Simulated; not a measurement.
A periodic model of molten Si₇₂Ge₂₄: The frame is taken from the liquid, at a set temperature of 1700 K (mean kinetic temperature of the stretch 1712 K), run with the CHGNet potential and a short-range wall. The volume is set by the preparation, not predicted. It is a model cell: composition and starting density were chosen by hand, and all elements were melted together. Levels lie close to the Fermi energy in this frame, and no moments were tried. The stretch lasted under a few ps.

```xyz
96
Lattice="12.6115 0.0000 0.0000 0.0000 12.6115 0.0000 0.0000 0.0000 12.6115" Properties=species:S:1:pos:R:3 pbc="T T T"
Si     7.1115     3.6012     7.6574
Si     5.1552    10.8855    10.7558
Si    10.3797     7.5240     2.2566
Si     3.7271     2.2009    10.2670
Si     9.6580    12.2606     0.5960
Si     8.2927     1.8721     5.5944
Si     0.1158     1.1629     0.6389
Si     4.6771     3.5661     6.8258
Si    11.1194     0.5778     3.4309
Si     9.3240    12.1408     7.0030
Si     9.4924    10.6365     5.2526
Si     6.7107     8.6012     1.6730
Si     5.3193    10.6663     2.9548
Si     3.9244     1.7185    12.3675
Si     6.2399     3.9116     2.7439
Si     8.0054    10.7629     1.9189
Si    10.0865     9.8739    12.4681
Si     1.1481     2.8685     7.6560
Si     0.7907     3.8965     1.7852
Si     0.9327     7.6758     5.8037
Si    12.1184    12.3593     6.7545
Si     5.4121     5.1232     8.3008
Si     9.7373     5.8374     0.8491
Si    11.4661    12.1803    11.3658
Si    12.0351    10.0968     4.2785
Si    11.2611     9.0594     9.6635
Si    11.0799     1.3369     5.5270
Si     6.4957     7.0657     6.3940
Si     9.4386     2.2139    12.3826
Si     3.1526     8.3108     5.5273
Si    11.2121     3.7399     7.1434
Si     3.7994     7.7419     0.7095
Si     7.6388     5.0755     5.8127
Si    12.2123     4.2948     9.1592
Si     5.6793     6.2094    12.3207
Si     7.7871     2.9428     1.1132
Si     1.7213     7.8025    12.3046
Si     8.5733     1.6692     7.7763
Si     7.3030     9.0928     5.6183
Si    12.5978     9.8640    11.3930
Si    12.3560     0.3494     9.3177
Si     8.8872     7.7212    12.5011
Si     9.2759     8.8828     7.0718
Si     6.5141    11.2548     4.6253
Si     7.0390     6.2777     3.3974
Si    11.7040    10.8935     1.8602
Si     4.1905    11.5212     5.4545
Si    12.4746     6.7727     3.7972
Si    10.4614     8.3721     4.6068
Si     6.6598     0.0827     7.8012
Si     6.2311    10.6274     7.0061
Si     4.3566     5.9768     6.0188
Si     6.4611     1.7653    12.1205
Si     1.8096     8.1931     9.5810
Si     5.8861     8.6549    11.6427
Si     6.2222     2.7935    10.0133
Si     9.6186    10.8609    10.0165
Si    10.6754     2.3440     1.6619
Si     6.0216     0.8121     5.7330
Si     1.0223     1.7397     3.5869
Si     3.8802     0.8287     6.7506
Si     8.6190     9.0890     3.3314
Si    11.0140     5.0079    11.6396
Si    10.0925     6.5653     6.4219
Si     7.4179     6.1115     1.2292
Si    12.4629     7.3632    10.8598
Si    12.3901     8.6177     1.0789
Si     2.1145     4.7241     6.3767
Si     2.3304    10.4471    10.6962
Si     5.9789     9.3734     9.1062
Si     1.4132     1.1957     5.8414
Si     1.0259     9.0849     3.1744
Ge     1.1495    12.0872     2.1078
Ge     3.3998     5.2724    12.5906
Ge     8.7739     5.3221    10.8047
Ge     3.5407    10.0463     7.2541
Ge     7.3374    12.5199    10.9144
Ge     1.8057     0.6906    11.3730
Ge     7.5578     6.3339     8.7339
Ge     0.1875     5.9762     7.3895
Ge    11.6733     4.0940     4.6001
Ge     7.9782     8.8300    10.2337
Ge    12.3033     8.9427     7.5720
Ge    11.0091     2.1643     9.4727
Ge     2.5813     3.6915     4.2382
Ge     8.4832     1.8983     3.1813
Ge     3.3068     5.7421     2.8358
Ge     2.9134     3.0972     1.2909
Ge     3.4414     8.6367     3.0375
Ge     2.7406     0.3211     8.8758
Ge     1.1715    10.7602     5.6707
Ge     5.4106    12.6065     1.1273
Ge     0.7273     4.4107    11.8822
Ge     5.0060     2.4153     3.9936
Ge     3.2410    11.2030     2.0254
Ge     9.5352     4.9124     3.3975
```

All values below come from PBE, scalar-relativistic without spin-orbit coupling (plane waves to 420 eV, PAW). Sampling: one k-point at (1/4, 1/4, 1/4); Fermi-Dirac width 0.1 eV; no spin polarisation. One k-point is coarse where levels lie close to the Fermi energy, as here: forces can move by some tenths of an eV/Å on a denser mesh.

**Question.** What static pressure (without the ions' kinetic part) does the frame have on this sampling and cutoff?

**Answer.** -0.56 GPa

**Question.** Predict the force on each atom.

**Answer.** 
```tsv
atom	Fx	Fy	Fz
Si1	0.17	-0.46	0.23
Si2	-0.47	-0.30	0.40
Si3	1.01	0.78	-0.10
Si4	0.49	0.61	-2.55
Si5	0.04	-0.12	0.28
Si6	0.17	0.21	-1.70
Si7	-0.45	0.41	-0.71
Si8	-0.61	-1.21	-1.13
Si9	0.33	-0.37	-1.98
Si10	0.20	0.08	0.59
Si11	-0.01	-0.45	-0.37
Si12	-0.09	0.33	-0.72
Si13	-0.44	-1.32	-1.75
Si14	1.15	-1.47	1.60
Si15	0.91	1.30	-0.45
Si16	-0.11	0.92	-1.03
Si17	-0.26	0.20	-0.21
Si18	-0.28	0.05	0.03
Si19	-1.33	-0.32	0.58
Si20	-0.21	0.17	-0.52
Si21	0.28	-0.72	1.64
Si22	-0.56	1.22	1.42
Si23	0.65	-1.91	0.15
Si24	0.14	-0.34	0.62
Si25	-2.27	1.19	-0.27
Si26	-1.01	-0.01	0.30
Si27	-0.93	1.76	0.85
Si28	-0.37	-0.67	0.20
Si29	0.62	-0.54	-1.89
Si30	0.73	-0.68	0.18
Si31	-0.33	-0.57	-1.28
Si32	0.99	0.12	0.09
Si33	1.27	0.30	-0.59
Si34	0.82	-0.11	1.17
Si35	-0.25	0.66	-0.98
Si36	-1.58	0.73	0.35
Si37	-0.28	0.26	-0.41
Si38	0.81	0.22	2.53
Si39	0.78	0.12	-0.69
Si40	0.51	1.22	0.74
Si41	1.41	-1.00	-1.10
Si42	-0.95	1.20	-0.59
Si43	0.63	0.11	-0.07
Si44	1.76	1.22	1.35
Si45	-0.34	-0.36	1.96
Si46	-0.90	0.08	0.74
Si47	-0.16	-0.44	-0.85
Si48	-0.03	0.09	0.10
Si49	0.34	-1.01	1.16
Si50	0.59	0.71	2.05
Si51	-0.67	-0.92	0.75
Si52	-0.47	0.30	0.07
Si53	-0.37	0.74	0.82
Si54	0.15	0.31	0.31
Si55	-0.49	-0.17	0.90
Si56	-0.57	0.27	-0.83
Si57	-0.07	-0.26	0.20
Si58	1.52	0.04	1.02
Si59	0.53	0.53	-1.73
Si60	-0.94	-0.06	-0.47
Si61	-1.04	1.22	0.16
Si62	-0.15	-0.73	0.62
Si63	0.13	0.28	-0.35
Si64	-0.28	-0.02	-0.23
Si65	0.31	-0.09	-1.38
Si66	-0.68	-1.18	-0.20
Si67	-0.06	-0.17	-0.28
Si68	0.65	0.10	0.41
Si69	0.38	0.12	0.20
Si70	-1.14	0.12	-0.54
Si71	0.43	-0.17	0.94
Si72	1.01	-1.54	-1.19
Ge73	-1.28	1.56	0.65
Ge74	-0.25	0.34	-0.10
Ge75	-0.70	-0.03	0.13
Ge76	-0.13	-0.49	0.68
Ge77	0.03	-0.91	-0.64
Ge78	-0.52	-0.54	0.14
Ge79	0.09	0.46	-0.40
Ge80	-0.66	0.25	0.38
Ge81	0.63	-0.08	0.07
Ge82	1.15	-0.25	0.06
Ge83	0.48	0.03	-1.02
Ge84	-1.86	1.00	0.14
Ge85	0.18	-0.40	-0.42
Ge86	0.37	-0.49	0.21
Ge87	0.13	-0.10	-0.07
Ge88	0.85	0.19	0.74
Ge89	0.34	0.23	0.17
Ge90	-0.22	-0.12	0.34
Ge91	0.83	0.36	1.09
Ge92	-0.13	-0.07	-0.06
Ge93	0.49	-0.21	-0.34
Ge94	-1.02	-0.66	0.42
Ge95	1.15	-0.52	-0.83
Ge96	-0.71	-0.18	0.07
```
(forces in eV/Å)
